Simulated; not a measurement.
## MgS (model structure, started from the GeS type, Fm-3m, No. 225, 8 atoms in the cell): band gap by level of theory

No measured value is used here.

```tsv
level (code)	value (eV)	cell (Å³/atom)
LDA	2.65 (direct)	16.87
PBE	2.76 (direct)	17.88
PBEsol	2.73 (direct)	17.39
PBE-D3(BJ)	2.85 (direct)	17.12
r²SCAN	3.46 (direct)	17.61
r²SCAN+rVV10	3.45 (direct)	17.47
HSE06	3.83 (direct)	17.39
```

The structure is rock salt. "Direct" holds only for the folded bands of this 8-atom cell, where X falls onto Γ: in the primitive cell the gap is indirect, from Γ to X. Computed values are for a static lattice.  Values are at the level's own equilibrium cell; HSE06 at the PBEsol cell. Cutoffs and k meshes differ between the levels. The program's density-functional and Hartree–Fock values are scalar-relativistic unless marked +SOC, with PAW data made under PBE.

A model structure was made by putting elements into a prototype or built by hand; here it ended with the formula and space group of a phase in our tables.

The program is an electronic-structure code.
